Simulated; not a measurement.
Base system: CdS in the zinc blende structure (space group F-43m, No. 216; a = 5.9267 Å). Axes: x, y, z lie along the cube axes.

The values are results of PBE, scalar-relativistic without spin-orbit coupling, not measurements.

Strains are applied to the cell and any free atomic positions relax; under biaxial strain the out-of-plane vector relaxes too.

One change was made to it. Results:

| quantity | base | after |
|---|---|---|
| shortest interatomic distance | 2.566 Å | 2.564 Å |
| valence-band top at Γ (three highest levels, from the VBM) | 0.00, 0.00, 0.00 eV | 0.00, 0.00, -0.04 eV |

Problem. What was done to the base?
A. biaxial strain +3.00 %, plane normal [001], relaxed out of plane
B. biaxial strain +2.00 %, plane normal [001], relaxed out of plane
C. biaxial strain −0.50 %, plane normal [001], relaxed out of plane
D. biaxial strain −3.00 %, plane normal [001], relaxed out of plane

Solution. C, biaxial strain −0.50 %, plane normal [001], relaxed out of plane. For comparison, the valence-band top at Γ in the other runs: biaxial strain +2.00 %, plane normal [001], relaxed out of plane gives 0.00, -0.13, -0.13 eV; biaxial strain −3.00 %, plane normal [001], relaxed out of plane gives 0.00, 0.00, -0.24 eV; biaxial strain +3.00 %, plane normal [001], relaxed out of plane gives 0.00, -0.19, -0.19 eV.

The levels and masses belong to the bands next to the band gap. Stability against distortions was not tested.
